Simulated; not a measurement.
Start from KNbO3 (space group P4mm, No. 99; a = 3.9695 Å, c = 4.0668 Å).

One thing is altered: cell and atoms relaxed at a pressure of 3 GPa.

Levels (PAW): PBEsol (420 eV, scalar-relativistic without spin-orbit coupling); r2SCAN (500 eV, no SOC).

The geometry is relaxed with PBEsol.

| Property | Result |
|---|---|
| PBEsol pressure | 2.99 GPa |
| PBEsol band gap | 1.58 eV |
| PBEsol smallest direct gap | 2.43 eV |

Task: Predict the pressure, band gap and smallest direct gap from r2SCAN.

Result: The pressure rises by 1.63 GPa, from 2.99 GPa to 4.62 GPa; the band gap goes up by 0.45 eV (1.58 eV → 2.03 eV); the smallest direct gap grows by 0.47 eV to 2.90 eV.

Single points use the geometry relaxed with PBEsol. Their cutoffs differ, which shifts pressures a little. Load acts through the strain it causes; cell and atoms are relaxed under it. No phonon test of stability was made. This is not the structure that KNbO3 has at room temperature and ambient pressure.
